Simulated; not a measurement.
Point defect Cu on the Ga site (Cu_Ga) in zinc-blende GaSb

Level of theory: PBE, PAW (plane waves to 420 eV). Cell: 64 sites, 2×2×2 repeats of a cell of 8 atoms; final energies on a 2×2×2 shifted mesh. Site at the start: the Ga site. Finite-size and sampling errors can reach tenths of an eV here. PBE closes or nearly closes this host's gap, so even the neutral cell can hold carriers in host bands. Spin–orbit coupling is left out, which matters for these heavy elements, and no Hubbard U is applied to the Cu 3d shell. Each state is the lowest found from its start.

Formation energies E_f are those of the neutral cell. Chemical conditions: Ga-rich (Δμ(Ga) = 0.00 eV, Δμ(Cu) = -0.23 eV, bounded by Ga2Cu (P4/mmm); only phases computed here count, gases as isolated molecules at 0 K). Reference phases: Cu: fcc Cu, Ga: alpha gallium.

| charge | moment (μB) | largest move off a lattice site (Å) | E_f, Ga-rich (eV) | above the lowest spin state (eV) |
|---|---|---|---|---|
| 0† | fractional | 0.14 | 1.31 | 0.00 |
| 0 | not spin-polarised | 0.14 | 1.32 | 0.00 |

† Not settled in this cell, so no level is given: charge 0: fractional moment.
